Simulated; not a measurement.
The starting structures come from a database of crystals and need not be the phases stable at ambient conditions.

 Where the default PAW files enter, the runs use the earlier of the program's two default sets.

Given:

```
LiTaO3
1.0
    4.92779     0.00000     0.00000
    0.00000     6.41438     0.00000
    0.00000     0.00000     8.54838
Li Ta O
4 4 12
Cartesian
  0.00000   3.20719   0.00000
  2.46389   0.00000   0.00000
  2.46389   0.00000   4.27419
  0.00000   3.20719   4.27419
  2.65012   2.00661   2.13709
  2.27767   4.40777   6.41128
  0.18622   1.20058   6.41128
  4.74157   5.21380   2.13709
  3.38993   0.21847   2.13709
  1.53786   6.19591   6.41128
  0.92603   2.98872   6.41128
  4.00176   3.42566   2.13709
  0.89671   5.24664   0.68789
  4.03108   1.16774   7.86049
  3.36060   4.37493   7.86049
  1.56719   2.03945   0.68789
  1.56719   2.03945   3.58630
  3.36060   4.37493   4.96208
  4.03108   1.16774   4.96208
  0.89671   5.24664   3.58630
```

Space group of this cell: Pnma. The cell is taken as given; by PBEsol its mean pressure is -5.3 GPa.

The current runs along the normal of the first two printed vectors. All runs by the program, plane waves and PAW, without spin-orbit coupling; the base is PBEsol.

| run | mean pressure (GPa) | gap (eV) | mid-gap κ (1/Å) |
|---|---|---|---|
| base | -5.3 | 3.48 | 0.465 |
| all lengths scaled by 0.98 | 4.5 | [?] | 0.465 |
| all lengths scaled by 1.02 | -12.7 | 3.25 | 0.464 |
| lda in place of pbesol | -9.1 | 3.40 | 0.460 |
| lengths across the current scaled by 0.98, ions clamped | 0.7 | 3.58 | 0.464 |
| lengths across the current scaled by 1.02, ions clamped | -10.2 | 3.36 | 0.466 |
| lengths along the current scaled by 0.97, ions clamped | -0.2 | [?] | [?] |
| lengths along the current scaled by 1.03, ions clamped | -9.5 | [?] | [?] |

Problem. Some entries are withheld; supply them.

Solution. 
- all lengths scaled by 0.98, gap (eV): 3.71
- lengths along the current scaled by 0.97, ions clamped, gap (eV): 3.64
- lengths along the current scaled by 0.97, ions clamped, mid-gap κ (1/Å): 0.468
- lengths along the current scaled by 1.03, ions clamped, gap (eV): 3.29
- lengths along the current scaled by 1.03, ions clamped, mid-gap κ (1/Å): 0.462
